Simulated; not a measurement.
Formation energy of the bound charge states of H_N in wurtzite AlN (start: the N site; 96-site cell, 2×2×2 shifted sampling) against the Fermi level, Al-rich (Δμ(N) = -2.74 eV, Δμ(H) = -0.003 eV, bounded by AlH3 (R-3c); only phases computed here count, gases as isolated molecules at 0 K). Level of theory: PBE, PAW (plane waves to 420 eV).

In relaxation H moves off its starting site: by 0.5 Å at q = +2, 0.7 Å at q = +1, 1.7 Å at q = 0 and 1.8 Å at q = −1. The neutral and negative lines are thus for H well away from the N site, not for H at its centre.

Details: 96-site cell; 2×2×2 shifted k-points; host gap 4.03 eV; charged states image-corrected; finite-size errors of tenths of an eV; flagged in the runs: a host whose relaxation on this sampling wasn't shown to rest, a strain field that reaches the edge of the cell.

| E_F − E_VBM (eV) | q = +2 | q = +1 | q = 0 | q = −1 |
|---|---|---|---|---|
| 0.00 | -1.70 | 0.82 | 2.82 | 6.61 |
| 0.50 | -0.69 | 1.32 | 2.82 | 6.11 |
| 1.01 | 0.32 | 1.83 | 2.82 | 5.60 |
| 1.51 | 1.33 | 2.33 | 2.82 | 5.10 |
| 2.02 | 2.34 | 2.84 | 2.82 | 4.59 |
| 2.52 | 3.35 | 3.34 | 2.82 | 4.09 |
| 3.03 | 4.35 | 3.84 | 2.82 | 3.58 |
| 3.53 | 5.36 | 4.35 | 2.82 | 3.08 |
| 4.03 | 6.37 | 4.85 | 2.82 | 2.58 |

Crossings of the lowest lines: (+2/0) at 2.26 eV; (0/−1) at 3.79 eV.
